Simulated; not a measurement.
Given:

```
BP
1.0
    0.00000     2.23244     2.46383
    2.23244     0.00000     2.46383
    2.23244     2.23244     0.00000
B P
1 1
Direct
  0.00000   0.00000   0.00000
  0.25000   0.25000   0.25000
```

Calculation: PBE with spin-orbit coupling, rigid bands (plane waves, PAW). Condition of this run: uniaxial stress along [001] of -28 GPa (compression positive) (the target of the relaxation). Cell: cell and atoms relaxed with PBEsol, then loaded as said.

Task: Predict the electron conductivity mass (n e² τ/σ) at 300 K, by direction if it differs.

Result: 0.39 (x), 0.39 (y), 0.25 (z) mₑ.

Task: Predict the hole conductivity mass (n e² τ/σ) at 300 K, by direction if it differs.

Result: 0.34 (x), 0.34 (y), 0.26 (z) mₑ.

Task: And the band gap?

Result: 0.57 eV at this level; semilocal functionals usually fall short of the measured gap.

Rigid bands, one relaxation time for all states, no polarons. Geometry: cell and atoms relaxed with PBEsol.
